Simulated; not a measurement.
System: LaCl₃ (P6₃/m, No. 176; cell taken from a computed entry). Method: PBE-D4 (plane waves, PAW).

Run with plane-wave cutoff 500 eV, scalar-relativistic PAW data made under PBE.

Computed at the level's own relaxed cell.

Question: What does this level give for the equilibrium volume per atom, equilibrium lattice constant a and c axis length?

Answer: 
- equilibrium volume per atom = 26.29 Å³/atom
- equilibrium lattice constant a = 7.460 Å
- c axis length = 4.363 Å

Note: the relaxation could not lower the start's symmetry, so the cell can be a saddle point above a distorted one.

Spin–orbit coupling is not included.

Static lattice: no zero-point or thermal effects.

Computing time: roughly 3 core-minutes.

The program is an electronic-structure code.
